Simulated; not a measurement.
Band-edge transport in semiconductors and insulators: compounds that share space group Fm-3m and stoichiometry, PBEsol, rigid bands; geometry: cell and atoms relaxed with PBEsol.

```
Compound  volume per atom (Å³)  band gap  electron conductivity mass  Seebeck coefficient, n-type 1e19 cm⁻³
--------  --------------------  --------  --------------------------  -------------------------------------
Na2S                      22.9   2.43 eV                     0.29 mₑ                              -151 μV/K
CaF2                      13.3   7.25 eV                     0.56 mₑ                                    ___
CdF2                      13.0   2.95 eV                     0.38 mₑ                              -181 μV/K
K2Se                      36.7   2.11 eV                     0.33 mₑ                              -163 μV/K
Li2O                       8.0   4.88 eV                         ___                              -310 μV/K
K2S                       32.9   2.35 eV                         ___                                    ___
Li2S                      15.1   3.20 eV                     0.40 mₑ                              -278 μV/K
Rb2S                      37.7   2.00 eV                     0.34 mₑ                              -169 μV/K
```

Question: Fill in the missing entries.

Answer: 
- CaF2, Seebeck coefficient, n-type 1e19 cm⁻³: -225 μV/K
- Li2O, electron conductivity mass: 0.52 mₑ
- K2S, electron conductivity mass: 0.36 mₑ
- K2S, Seebeck coefficient, n-type 1e19 cm⁻³: -175 μV/K

Masses are for dilute carriers at 300 K, harmonic means over directions unless an axis is named. Seebeck coefficients are for the stated density at 300 K, with one relaxation time for all states and whether or not that doping can be reached. Spin-orbit coupling is left out.

Formula and space group known from diffraction (Crystallography Open Database), not checked to be the room-temperature form: CdF2 (Fm-3m), K2S (Fm-3m), K2Se (Fm-3m), Li2S (Fm-3m), Na2S (Fm-3m), Rb2S (Fm-3m).
